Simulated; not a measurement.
Parameter sweep on KLaZrNbO6 (F-43m, 10 atoms in the cell)

```cif
data_K4La4Nb4O24Zr4
_chemical_formula_sum 'K4 La4 Zr4 Nb4 O24'
_space_group_name_H-M_alt 'F-43m'
_space_group_IT_number 216
_space_group_name_Hall 'F -4 2 3'
_cell_length_a 8.26206
_cell_length_b 8.26206
_cell_length_c 8.26206
_cell_angle_alpha 90.000
_cell_angle_beta 90.000
_cell_angle_gamma 90.000
loop_
_atom_site_label
_atom_site_type_symbol
_atom_site_symmetry_multiplicity
_atom_site_Wyckoff_symbol
_atom_site_fract_x
_atom_site_fract_y
_atom_site_fract_z
_atom_site_occupancy
K1 K 4 d 0.75000 0.75000 0.75000 1
La1 La 4 c 0.25000 0.25000 0.25000 1
Zr1 Zr 4 b 0.50000 0.50000 0.50000 1
Nb1 Nb 4 a 0.00000 0.00000 0.00000 1
O1 O 24 f 0.00000 0.00000 0.24552 1
```
(The calculation used a cell of 10 atoms; values per cell refer to that cell.)

Base run A: LDA (PW92), default PAW files made with PBE, self-consistent single point.

Its settings: basis.ecutwfc = 420 eV; kpoints.mp_grid.grid = 5 5 5; hamiltonian.xc = lda; hamiltonian.pseudopotentials = {kind: paw} (the program's default PAW files); scf.occupations.method = cold; scf.occupations.width = 0.05 eV.

The starting cell comes from a database of computed structures (which also holds hypothetical and non-ambient phases and stackings), without a prior relaxation at this level. Spin polarisation is off; with an odd number of electrons in the cell that forces a metal, and a magnetic state may lie lower. In the base run, with a pressure of about -12 GPa the cell is away from its equilibrium volume at this level. The program's pressure includes its estimate of the finite-basis (Pulay) stress.

ΔF is the free energy per atom less that of run A. 

Shifted meshes can have a lower symmetry than the crystal, which leaves more distinct k-points. At 5 5 5, the shifted and unshifted meshes agree to 0.04 meV/atom.

Runs B and C sample the zone with only three and two symmetry-distinct k-points, far too few for so small a metallic cell.

| run | kpoints.mp_grid.grid, kpoints.mp_grid.shift | ΔF (meV/atom) | pressure (GPa) | largest force (eV/Å) | k-points |
|---|---|---|---|---|---|
| A | 5 5 5, default | 0.00 | -12.46 | 0.206 | 10 |
| B | 2 2 2, default | -5.0 | -12.57 | 0.245 | 3 |
| C | 2 2 2, 0.5 0.5 0.5 | 19.2 | -12.12 | 0.169 | 2 |
| D | 3 3 3, default | -2.7 | -12.41 | 0.208 | 4 |
| E | 3 3 3, 0.5 0.5 0.5 | -1.96 | -12.51 | 0.207 | 6 |
| F | 4 4 4, default | 3.5 | -12.38 | 0.198 | 8 |
| G | 4 4 4, 0.5 0.5 0.5 | -0.93 | -12.44 | 0.213 | 10 |
| H | 5 5 5, 0.5 0.5 0.5 | 0.04 | -12.44 | 0.210 | 19 |
| I | 5 5 5, 0 0 0.5 | 0.04 | -12.44 | 0.210 | 19 |

Run D against A: The free energy drops by 2.7 meV/atom, the pressure hardly changes (-12.46 to -12.41 GPa) and the largest force hardly changes (0.206 to 0.208 eV/Å).

Run E against A: The free energy drops by 2.0 meV/atom, the pressure hardly changes (-12.46 to -12.51 GPa) and the largest force hardly changes (0.206 to 0.207 eV/Å).

Keys are those of the program.
